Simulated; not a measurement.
# Worked sum: formation energy of AlOF (P1) from the elements

This concerns the formation energy of AlOF (P1) from the elements. Reaction: Al (fcc) + 1/2 F2 (gas) + 1/2 O2 (gas) → AlOF (P1). A negative value means that the right-hand side lies lower. The value is per atom of the solid.

AlOF (P1), 9 atoms in the cell; this is a structure built by hand that this text hasn't matched to a measured one. Conventional cell: a = 5.209 Å, b = 5.476 Å, c = 5.757 Å, α = 88.29°, β = 89.05°, γ = 61.77°.

Setting: static, neutral cells (PAW) whose structures rest at the PBE level. The program runs with its default PAW set. Other levels take these structures. The lattices are those relaxed with PBE, so at other levels the solids can be strained, which adds to the spread. The r2SCAN runs included a D4 dispersion term, which is taken off here; the LDA runs had none.

Total energies of the cells in eV, at zero smearing width. They compare only within one column; the weights balance every element.

```
cell       atoms  weight       r2SCAN          LDA
---------  -----  ------  -----------  -----------
AlOF (P1)      9      +1  -5768.84702  -5596.58144
Al (fcc)       1      −3   -540.40590   -512.87146
F2 (gas)       2    −3/2  -1613.70518  -1581.37095
O2 (gas)       2    −3/2  -1131.96020  -1104.69203
```

r2SCAN: (-5768.84702) − 3 × (-540.40590) − 3/2 × (-1613.70518) − 3/2 × (-1131.96020) = -29.131 eV; dividing by 9 atoms gives -3.24 eV/atom.

LDA: (-5596.58144) − 3 × (-512.87146) − 3/2 × (-1581.37095) − 3/2 × (-1104.69203) = -28.873 eV; dividing by 9 atoms gives -3.21 eV/atom.

What follows from the r2SCAN value: A formula unit of AlOF has 3 atoms, so it forms with -3.2368 × 3 = -9.710 eV, or -936.9 kJ/mol at 96.485 kJ/mol per eV.
